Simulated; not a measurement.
Step 1 of the relaxation of H interstitial in Al3Sc (Pm-3m), charge 0: positions (Å) and forces (eV/Å). These are PBE, PAW (plane waves to 420 eV) values and carry that method's errors. 5×5×5 Γ-centred k-points, no spin polarisation. The relaxation began from host sites. No random moves were made, so the site's symmetry is held. Other starts of this defect can end lower.

```
33
Lattice="8.2121 0.0000 0.0000 0.0000 8.2121 0.0000 0.0000 0.0000 8.2121" Properties=species:S:1:pos:R:3:forces:R:3 pbc="T T T"
Sc     0.0000     0.0000     0.0000   -0.0526   -0.0526   -0.0526
Al     0.0000     2.0530     2.0530    0.1816    0.0000    0.0000
Al     2.0530     0.0000     2.0530    0.0000    0.1816    0.0000
Al     2.0530     2.0530     0.0000    0.0000    0.0000    0.1816
Sc     0.0000     0.0000     4.1060   -0.0526   -0.0526    0.0526
Al     0.0000     2.0530     6.1591   -0.0289    0.0000    0.0000
Al     2.0530     0.0000     6.1591    0.0000   -0.0289    0.0000
Al     2.0530     2.0530     4.1060    0.0000    0.0000   -0.1816
Sc     0.0000     4.1060     0.0000   -0.0526    0.0526   -0.0526
Al     0.0000     6.1591     2.0530   -0.0289    0.0000    0.0000
Al     2.0530     4.1060     2.0530    0.0000   -0.1816    0.0000
Al     2.0530     6.1591     0.0000    0.0000    0.0000   -0.0289
Sc     0.0000     4.1060     4.1060   -0.0526    0.0526    0.0526
Al     0.0000     6.1591     6.1591   -0.0558    0.0000    0.0000
Al     2.0530     4.1060     6.1591    0.0000    0.0289    0.0000
Al     2.0530     6.1591     4.1060    0.0000    0.0000    0.0289
Sc     4.1060     0.0000     0.0000    0.0526   -0.0526   -0.0526
Al     4.1060     2.0530     2.0530   -0.1816    0.0000    0.0000
Al     6.1591     0.0000     2.0530    0.0000   -0.0289    0.0000
Al     6.1591     2.0530     0.0000    0.0000    0.0000   -0.0289
Sc     4.1060     0.0000     4.1060    0.0526   -0.0526    0.0526
Al     4.1060     2.0530     6.1591    0.0289    0.0000    0.0000
Al     6.1591     0.0000     6.1591    0.0000   -0.0558    0.0000
Al     6.1591     2.0530     4.1060    0.0000    0.0000    0.0289
Sc     4.1060     4.1060     0.0000    0.0526    0.0526   -0.0526
Al     4.1060     6.1591     2.0530    0.0289    0.0000    0.0000
Al     6.1591     4.1060     2.0530    0.0000    0.0289    0.0000
Al     6.1591     6.1591     0.0000    0.0000    0.0000   -0.0558
Sc     4.1060     4.1060     4.1060    0.0526    0.0526    0.0526
Al     4.1060     6.1591     6.1591    0.0558    0.0000    0.0000
Al     6.1591     4.1060     6.1591    0.0000    0.0558    0.0000
Al     6.1591     6.1591     4.1060    0.0000    0.0000    0.0558
H      2.0530     2.0530     2.0530    0.0000    0.0000    0.0000
```

The cell's energy here lies 0.017 eV above the relaxed end, reached after 4 steps.
